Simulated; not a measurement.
Start from CsCl in the CsCl type structure (space group Pm-3m, No. 221; a = 4.205 Å). Axes: x, y, z lie along the cube axes.

Computed with DFT with PBE, PAW potentials and a 420 eV plane-wave cutoff, spin-orbit coupling left out.

Free-standing slabs (2 atom(s) a layer) normal to [110] with 15 Å of vacuum; in-plane cell held at bulk.

One change was made to it. Results:

The band gap shrinks by 1.53 eV (5.01 eV → 3.48 eV); the gap character comes out as direct at Γ; the valence-band top at Γ (three highest levels, from the VBM) becomes 0.00, -0.43, -0.51 eV (base: 0.00, 0.00, 0.00 eV).

Question: Which of these changes matches the shifts?
A) 5 layers
B) 1 layer
C) 3 layers
D) 7 layers

Answer: B, 1 layer. For comparison, the band gap in the other runs: 7 layers gives 4.35 eV; 3 layers gives 4.21 eV; 5 layers gives 4.31 eV.

Semilocal Kohn–Sham gaps tend to fall short of experiment. No phonon test of stability was made. k-point labels follow each cell's own Brillouin zone.
